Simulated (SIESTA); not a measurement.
Input and output of a self-consistent single point for Be (P-3m1, 2 atoms in the cell) (SIESTA).

Method of the run: GGA PBE, numerical atomic orbitals DZP, PseudoDojo PBE standard norm-conserving potentials (rewritten from UPF to PSML) in SIESTA.

```yaml
crystal:
  lattice:
    - [1.13928, -1.97328, 0.00000]
    - [1.13928, 1.97328, 0.00000]
    - [0.00000, 0.00000, 3.56210]
  atoms:
    - { symbol: Be, position: [0.33333, 0.66667, 0.26404] }
    - { symbol: Be, position: [0.66667, 0.33333, 0.75000] }
```

Reference input (self-consistent single point, DFT, GGA PBE, numerical atomic orbitals DZP, PseudoDojo PBE standard norm-conserving potentials (rewritten from UPF to PSML)): XC.functional = GGA; XC.authors = PBE; potentials = PseudoDojo PBE standard; PAO.BasisSize = DZP; PAO.EnergyShift = 0.005 Ry; MeshCutoff = 300 Ry; kgrid.MonkhorstPack = 14 14 8; OccupationFunction = FD; ElectronicTemperature = 1160.45 K; PAO.Polarization.NonPerturbative = true; MaxSCFIterations = 150; SCF.Mixer.Method = Pulay. This run's input differs from it in these lines:

```diff
@@ -28,8 +28,9 @@
 %block kgrid.MonkhorstPack
-   14   0   0  0.0
-    0  14   0  0.0
-    0   0   8  0.0
+   23   0   0  0.0
+    0  23   0  0.0
+    0   0  13  0.0
 %endblock kgrid.MonkhorstPack
-OccupationFunction           FD
-ElectronicTemperature        1160.45 K
+OccupationFunction           MP
+OccupationMPOrder            0
+ElectronicTemperature        11604.52 K
```

Output (repeated stretches shortened):

```
        iscf     Eharris(eV)        E_KS(eV)     FreeEng(eV)     dDmax    Ef(eV) dHmax(eV)
   scf:    1     -724.744286     -758.782670     -758.864130  0.876111-15.542041  0.407496
   scf:    2     -758.794209     -758.788714     -758.870305  0.018128-15.533228  0.318960
   scf:    3     -758.795279     -758.792978     -758.874911  0.023639-15.514585  0.119199
   scf:    4     -758.792611     -758.792796     -758.874965  0.003277-15.506421  0.000881
   scf:    5     -758.792799     -758.792797     -758.874965  0.000070-15.506495  0.000203
   scf:    6     -758.792798     -758.792797     -758.874965  0.000123-15.506573  0.000070
   scf:    7     -758.792798     -758.792798     -758.874965  0.000043-15.506602  0.000003
   scf:    8     -758.792798     -758.792798     -758.874965  0.000002-15.506605  0.000007
SCF Convergence by DM+H criterion
max |DM_out - DM_in|         :     0.0000021079
max |H_out - H_in|      (eV) :     0.0000072543
SCF cycle converged after 8 iterations

Using DM_out to compute the final energy and forces

siesta: E_KS(eV) =             -758.7928

siesta: E_KS - E_eggbox =      -758.7928

siesta: Atomic forces (eV/Ang):
     1   -0.000000    0.000064   -0.477810
     2    0.000000   -0.000043    0.469360
   Tot   -0.000000    0.000021   -0.008450
   Max    0.477810
   Res    0.273435    sqrt( Sum f_i^2 / 3N )
   Max    0.477810    constrained

Stress tensor Voigt[x,y,z,yz,xz,xy] (kbar):       15.13       13.05      -24.44        0.00       -0.00       -0.00
(Free)E + p*V (eV/cell)     -758.8874
Target enthalpy (eV/cell)     -758.8750

siesta: Program's energy decomposition (eV):
siesta: FreeEng =      -758.874965

   [... lines left out ...]
siesta: Cell volume =         16.015991 Ang**3
siesta:          -1.24637430        -28.58519848  kBar
   [... lines left out ...]

mulliken: Atomic and Orbital Populations:

Species: Be
Atom  Qatom  Qorb
               1s      2s      2s      2py     2pz     2px
   1  4.000   2.017   0.270  -0.097   0.595   0.620   0.595
   2  4.000   2.017   0.271  -0.098   0.595   0.620   0.595

mulliken: Qtot =        8.000

Mulliken Atomic Populations:
Atom #   charge [q] valence [e]  Species
     1     0.000012    3.999988  Be
     2    -0.000012    4.000012  Be
 Total    -0.000000
```

The run converged in 8 iterations. Against the reference run the free energy drops by 20.8 meV/atom, the pressure goes from -0.40 to -0.12 GPa and the largest force hardly changes (0.485 to 0.478 eV/Å).

The starting cell has typed, rounded lattice constants, without a prior relaxation at this level. Its lattice was rescaled by up to half a per cent. One atom was moved a little off its site on purpose. Values carry the incompleteness of an atom-centred basis.

Cost on one core of a shared machine: roughly 50 s.
